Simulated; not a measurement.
The parent structure is PbI2 in the CdI2 type structure (space group P-3m1, No. 164; a = 4.439 Å, c = 6.741 Å; layered).

The change: a free-standing slab of 1 layer (3 atoms, 3 a layer) is cut normal to the stacking axis, with 15 Å of vacuum and the in-plane cell relaxed.

Levels (PAW): PBEsol-D3(BJ) (420 eV, no spin-orbit coupling); r2SCAN (500 eV, spin-orbit coupling left out); HSE06 (420 eV, no spin-orbit coupling).

At the geometry relaxed with PBEsol-D3(BJ), these levels gave the following band gaps, in shuffled order: (a) 3.04 eV, (b) 3.33 eV, (c) 2.52 eV.

Match each gap to its level.

(a) r2SCAN; (b) HSE06; (c) PBEsol-D3(BJ).

Single points use the geometry relaxed with PBEsol-D3(BJ). The hybrid gap comes from the SCF mesh plus the semilocal run's edge points and a few special points and is an upper bound. With I and Pb present, leaving out spin-orbit coupling can change the band edges. Whether these cells are dynamically stable was not tested.
